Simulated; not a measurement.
# Zr, response to strain

Base system: Zr in the hcp (Mg type) structure (space group P6_3/mmc, No. 194; a = 3.1438 Å, c = 5.0928 Å; relaxed with 0.1 eV smearing). Axes: x lies along a and z along c of the hexagonal cell.

Strains are applied to the cell and any free atomic positions relax.

The values are results of LDA, PAW, 420 eV (no spin-orbit coupling), not measurements.

Candidates:
(a) uniaxial strain ε_xx = +1.00 %
(b) uniaxial strain ε_xx = −1.50 %
(c) uniaxial strain ε_xx = +2.50 %

Notes on the quantities. energy relative to the base: free energy F.

Problem. Order them by energy relative to the base, lowest first.

Solution. (a) uniaxial strain ε_xx = +1.00 % (+0.9 meV/atom), (b) uniaxial strain ε_xx = −1.50 % (+1.9 meV/atom), (c) uniaxial strain ε_xx = +2.50 % (+5.5 meV/atom)

Whether these cells are dynamically stable was not tested. The final runs are not spin-polarised.
